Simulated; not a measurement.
# A computed series for TaS2: pressure series

Base system: TaS2 in the CdI2 type structure (space group P-3m1, No. 164; a = 3.366 Å, c = 5.954 Å; layered, stacked along the Cartesian z axis).

Cell and atoms are relaxed at each pressure.

The values are results of r2SCAN+rVV10/PAW, no SOC, not measurements.

Notes on the quantities. enthalpy: H = E + PV relative to the base's energy.

```json
[
 {"variant": "base", "enthalpy": "–", "lattice parameter a": "336.6 pm"},
 {"variant": "pressure −1 GPa", "enthalpy": "-0.12 eV/atom", "lattice parameter a": "337.9 pm"},
 {"variant": "pressure 0.9 GPa", "enthalpy": "+0.11 eV/atom", "lattice parameter a": "335.6 pm"},
 {"variant": "pressure 2.1 GPa", "enthalpy": "+0.25 eV/atom", "lattice parameter a": "[?]"},
 {"variant": "pressure 4.5 GPa", "enthalpy": "+0.52 eV/atom", "lattice parameter a": "[?]"},
 {"variant": "pressure 9 GPa", "enthalpy": "+1.01 eV/atom", "lattice parameter a": "327.8 pm"},
 {"variant": "pressure 15 GPa", "enthalpy": "+1.63 eV/atom", "lattice parameter a": "[?]"},
 {"variant": "pressure 22.5 GPa", "enthalpy": "+2.37 eV/atom", "lattice parameter a": "318.2 pm"},
 {"variant": "pressure 30 GPa", "enthalpy": "+3.07 eV/atom", "lattice parameter a": "313.7 pm"}
]
```

Problem. Fill in the withheld entries from the trend.

Solution. 
- pressure 2.1 GPa, lattice parameter a: 334.3 pm
- pressure 4.5 GPa, lattice parameter a: 331.9 pm
- pressure 15 GPa, lattice parameter a: 323.2 pm

Load acts through the strain it causes; cell and atoms are relaxed under it. Whether these cells are dynamically stable was not tested. Competing high-pressure phases were not computed. The final runs are not spin-polarised. An odd electron count without spin: TaS2.
